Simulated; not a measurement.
## A computed series for BeSe: response to strain

Take BeSe in the zinc blende structure (space group F-43m, No. 216; a = 5.162 Å) as the base. Axes: x, y, z lie along the cube axes.

Strains are applied to the cell and any free atomic positions relax; under biaxial strain the out-of-plane vector relaxes too.

Method: r2SCAN (plane waves to 500 eV, PAW, no SOC).

Candidates:
(a) biaxial strain +2.65 %, plane normal [001], relaxed out of plane
(b) biaxial strain −3.08 %, plane normal [001], relaxed out of plane
(c) isotropic strain −0.91 %

Before the change:

The band gap comes out as 3.12 eV.

Question: Order them by band gap, lowest first.

Answer: (b) biaxial strain −3.08 %, plane normal [001], relaxed out of plane (2.80 eV), (a) biaxial strain +2.65 %, plane normal [001], relaxed out of plane (2.83 eV), (c) isotropic strain −0.91 % (3.07 eV)

Stability against distortions was not tested.

The program is an electronic-structure code.
